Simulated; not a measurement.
```
Cu3N
1.0
    3.76513     0.00000     0.00000
    0.00000     3.76513     0.00000
    0.00000     0.00000     3.76513
Cu N
3 1
Direct
  0.50000   0.00000   0.00000
  0.00000   0.50000   0.00000
  0.00000   0.00000   0.50000
  0.00000   0.00000   0.00000
```

Task: The LDA or GGA of the relaxation leaves this crystal with little or no gap. Does r2SCAN open one on the same cell?

Result: Yes, about 0.17 eV on the k mesh, so it isn't safe to treat it as a metal.

Spin-orbit coupling is left out.

Formula and space group known from diffraction (Crystallography Open Database), not checked to be the room-temperature form: Cu3N (Pm-3m).
